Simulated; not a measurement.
Relaxed 64-atom cells of (Si,Ge) in the diamond type, of low symmetry and near-random order, with the end members in the same type and cell. Here −b is the interaction parameter Ω of a regular solution. Left out are ordered and sheared cells and those that changed their type; one cell stands for each fraction.

Calculation: PBE (plane waves to 420 eV, PAW). Scalar-relativistic, without spin–orbit coupling; PBE gaps are too small against experiment.

```csv
cell,fraction of Ge,mixing enthalpy (meV a mixed site)
Si,0,0
GeSi7,0.1250,6
GeSi3,0.2500,withheld
GeSi,0.5000,17
Ge,1,0
```

Question: Fit y = y0 + (y1 − y0) x − b x (1 − x), with y0 and y1 the end rows to the rows shown by least squares, with x the second column and y the third, and predict the withheld row.

Answer: The fit gives b = -66, with a root-mean-square miss of 0.7 on the rows shown. At x = 0.2500 it predicts 12; the run gives 12, a miss of 0.
